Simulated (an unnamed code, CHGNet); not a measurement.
# YGe (Cmcm, No. 63, 4 atoms in the cell; start mp-9971): properties by level of theory

| level (code) | equilibrium volume per atom (Å³/atom) | enthalpy of formation (eV/atom) |
|---|---|---|
| CHGNet-r²SCAN | ? | -1.043 |
| LDA (unnamed code) | ? | -0.999 |
| PBE-D4 (unnamed code) | ? | -0.948 |
| r²SCAN-D4 (unnamed code) | 22.55 | ? |
| r²SCAN+rVV10 (unnamed code) | 22.51 | ? |

### Question
What belongs in the gaps?

### Answer

- CHGNet-r²SCAN, equilibrium volume per atom (Å³/atom): 23.04
- LDA (unnamed code), equilibrium volume per atom (Å³/atom): 21.41
- PBE-D4 (unnamed code), equilibrium volume per atom (Å³/atom): 22.29
- r²SCAN-D4 (unnamed code), enthalpy of formation (eV/atom): -1.010
- r²SCAN+rVV10 (unnamed code), enthalpy of formation (eV/atom): -1.026

Caveats: the relaxation could not lower the start's symmetry, so the cell can be a saddle point above a distorted one (CHGNet-r²SCAN, LDA, PBE-D4, r²SCAN-D4, r²SCAN+rVV10). The unnamed code's density-functional and Hartree–Fock values are scalar-relativistic unless marked +SOC, with PAW data made under PBE.

The crystal itself was run without spin with LDA, PBE-D4, r²SCAN-D4, r²SCAN+rVV10; a magnetic state was not tried in these runs.

Computed values are for the static lattice.

A start named mp-… is a Materials Project structure, which need not be a measured phase.
